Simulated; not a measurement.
Start of a relaxation of (Al,Ti)N alloy cell Al7TiN8 (rock salt start), prepared with a machine-learned potential:

```
CELL_PARAMETERS angstrom
      8.19663     0.00338     0.00000
      0.00338     8.20441     0.00000
      0.00000     0.00000     8.20730
ATOMIC_POSITIONS crystal
  Al 0.50096 0.99928 0.99971
  Al 0.74881 0.24698 0.00348
  Al 0.74864 0.99862 0.25000
  Al 0.99750 0.99714 0.00039
  Ti 0.24407 0.25060 0.99587
  Al 0.50056 0.50036 0.00036
  Al 0.74909 0.75095 0.00082
  Al 0.24941 0.99822 0.25000
  Al 0.50064 0.24985 0.25000
  Al 0.74924 0.50020 0.25000
  Al 0.50096 0.99928 0.50029
  Al 0.74881 0.24698 0.49652
  Al 0.74982 0.99937 0.75000
  Al 0.00000 0.50406 0.00398
  Al 0.25077 0.75088 0.00090
  Al 0.99499 0.24998 0.25000
  Al 0.25081 0.50285 0.25000
  Al 0.50022 0.75019 0.25000
  Al 0.99750 0.99714 0.49961
  Ti 0.24407 0.25060 0.50413
  Al 0.50056 0.50036 0.49964
  Al 0.74909 0.75095 0.49917
  Al 0.25223 0.99384 0.75000
  Al 0.50243 0.24774 0.75000
  Ti 0.75660 0.49452 0.75000
  Al 0.99924 0.75152 0.25000
  Al 0.00000 0.50406 0.49602
  Al 0.25077 0.75088 0.49910
  Ti 0.00432 0.25410 0.75000
  Al 0.25239 0.50859 0.75000
  Al 0.50183 0.75067 0.75000
  Al 0.00174 0.75125 0.75000
  N  0.74730 0.24829 0.25000
  N  0.00037 0.50129 0.25000
  N  0.98799 0.25022 0.48983
  N  0.24871 0.25010 0.25000
  N  0.49839 0.49992 0.25000
  N  0.74956 0.75182 0.25000
  N  0.00004 0.99889 0.25000
  N  0.50752 0.24942 0.49906
  N  0.74993 0.50089 0.49095
  N  0.99872 0.75004 0.49929
  N  0.74128 0.23848 0.75000
  N  0.01263 0.51229 0.75000
  N  0.98799 0.25022 0.01017
  N  0.25057 0.74999 0.25000
  N  0.49825 0.99964 0.25000
  N  0.25042 0.51025 0.49927
  N  0.50225 0.74952 0.49973
  N  0.75014 0.99855 0.49901
  N  0.26379 0.24857 0.75000
  N  0.49433 0.50068 0.75000
  N  0.75001 0.75677 0.75000
  N  0.00106 0.99169 0.75000
  N  0.50752 0.24942 0.00094
  N  0.74993 0.50089 0.00905
  N  0.99872 0.75004 0.00072
  N  0.24969 0.99071 0.49952
  N  0.25282 0.75201 0.75000
  N  0.49955 0.99837 0.75000
  N  0.25042 0.51025 0.00073
  N  0.50225 0.74952 0.00027
  N  0.75014 0.99855 0.00099
  N  0.24969 0.99071 0.00048
```

Calculation: PBE (plane waves to 420 eV, PAW). Spin–orbit coupling is left out; the runs are not spin-polarised. Its k-point mesh 3×3×3, Fermi–Dirac width 0.05 eV.

Held fixed: nothing of the cell; free forces relaxed under 0.03 eV/Å.

Problem. What does it relax into, and how much energy is released?

Solution. The energy falls by 0.172 eV, and the end has space group Pm, which the start had and the run cannot lower.

```
CELL_PARAMETERS angstrom
      8.21566     0.01273     0.00000
      0.01274     8.20982     0.00000
      0.00000     0.00000     8.19763
ATOMIC_POSITIONS crystal
  Al 0.50072 0.99986 0.99980
  Al 0.74817 0.24665 0.00331
  Al 0.74886 0.99953 0.25000
  Al 0.99757 0.99697 0.00025
  Ti 0.24167 0.25061 0.99090
  Al 0.50067 0.49977 0.00001
  Al 0.74897 0.75120 0.00006
  Al 0.24988 0.00044 0.25000
  Al 0.49833 0.24963 0.25000
  Al 0.74873 0.49956 0.25000
  Al 0.50072 0.99986 0.50020
  Al 0.74817 0.24665 0.49669
  Al 0.75010 0.99921 0.75000
  Al 0.00017 0.50452 0.00469
  Al 0.25123 0.75074 0.00083
  Al 0.99810 0.24954 0.25000
  Al 0.25139 0.50030 0.25000
  Al 0.50005 0.75017 0.25000
  Al 0.99757 0.99697 0.49975
  Ti 0.24167 0.25061 0.50910
  Al 0.50067 0.49977 0.49999
  Al 0.74897 0.75120 0.49994
  Al 0.25130 0.99408 0.75000
  Al 0.50233 0.24860 0.75000
  Ti 0.76051 0.48912 0.75000
  Al 0.99981 0.75140 0.25000
  Al 0.00017 0.50452 0.49531
  Al 0.25123 0.75074 0.49917
  Ti 0.00467 0.25693 0.75000
  Al 0.25305 0.50752 0.75000
  Al 0.50259 0.74970 0.75000
  Al 0.00054 0.75212 0.75000
  N  0.74722 0.24943 0.25000
  N  0.00084 0.50160 0.25000
  N  0.98901 0.25091 0.49141
  N  0.24980 0.25032 0.25000
  N  0.49922 0.50091 0.25000
  N  0.74978 0.75008 0.25000
  N  0.99991 0.99937 0.25000
  N  0.50623 0.25001 0.49754
  N  0.75082 0.50103 0.49581
  N  0.99919 0.75012 0.49870
  N  0.74020 0.23996 0.75000
  N  0.01223 0.51150 0.75000
  N  0.98901 0.25091 0.00859
  N  0.25002 0.75047 0.25000
  N  0.49871 0.99894 0.25000
  N  0.25001 0.50644 0.49931
  N  0.50104 0.74963 0.49939
  N  0.74991 0.99824 0.49883
  N  0.26359 0.24821 0.75000
  N  0.49512 0.50091 0.75000
  N  0.75002 0.75551 0.75000
  N  0.00267 0.99328 0.75000
  N  0.50623 0.25001 0.00246
  N  0.75082 0.50103 0.00419
  N  0.99919 0.75012 0.00130
  N  0.24900 0.99454 0.50008
  N  0.25314 0.75158 0.75000
  N  0.49856 0.99763 0.75000
  N  0.25001 0.50644 0.00069
  N  0.50104 0.74963 0.00061
  N  0.74991 0.99824 0.00117
  N  0.24900 0.99454 0.99992
```
